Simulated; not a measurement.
**Response to strain in CsPbBr3**

The parent structure is CsPbBr3 in the cubic perovskite structure (space group Pm-3m, No. 221; a = 5.7702 Å). Axes: x, y, z lie along the cube axes.

Strains are applied to the cell and any free atomic positions relax; under biaxial strain the out-of-plane vector relaxes too.

All numbers come from LDA (plane waves to 420 eV, PAW, spin-orbit coupling left out).

Notes on the quantities. pressure: mean of the normal stresses, compression positive.

```json
[
 {"variant": "base", "pressure": "0.00 GPa", "electron mass": "–", "out-of-plane strain": "–"},
 {"variant": "biaxial strain −3.00 %, plane normal [001], relaxed out of plane", "pressure": "1.65 GPa", "electron mass": "0.055 mₑ out of plane, 0.59 mₑ in plane (at R)", "out-of-plane strain": "+0.72 %"},
 {"variant": "biaxial strain −2.40 %, plane normal [001], relaxed out of plane", "pressure": "…", "electron mass": "…", "out-of-plane strain": "…"},
 {"variant": "biaxial strain −1.80 %, plane normal [001], relaxed out of plane", "pressure": "0.92 GPa", "electron mass": "0.061 mₑ out of plane, 0.62 mₑ in plane (at R)", "out-of-plane strain": "+0.42 %"},
 {"variant": "biaxial strain −1.20 %, plane normal [001], relaxed out of plane", "pressure": "0.59 GPa", "electron mass": "0.063 mₑ out of plane, 0.64 mₑ in plane (at R)", "out-of-plane strain": "+0.28 %"},
 {"variant": "biaxial strain −0.60 %, plane normal [001], relaxed out of plane", "pressure": "0.28 GPa", "electron mass": "–", "out-of-plane strain": "+0.14 %"}
]
```

Fill in the withheld entries from the trend.


- biaxial strain −2.40 %, plane normal [001], relaxed out of plane, pressure: 1.27 GPa
- biaxial strain −2.40 %, plane normal [001], relaxed out of plane, electron mass: 0.058 mₑ out of plane, 0.61 mₑ in plane (at R)
- biaxial strain −2.40 %, plane normal [001], relaxed out of plane, out-of-plane strain: +0.57 %

With Pb present, leaving out spin-orbit coupling can change the band edges. The levels and masses belong to the bands next to the band gap. Effective masses come from finite differences of ±0.01 Å⁻¹. Whether these cells are dynamically stable was not tested. Many cubic perovskites are stable only at high temperature; tilts and polar distortions were not tested. This is not the structure that CsPbBr3 has at room temperature and ambient pressure.

The program is a quantum-chemistry and plane-wave code.
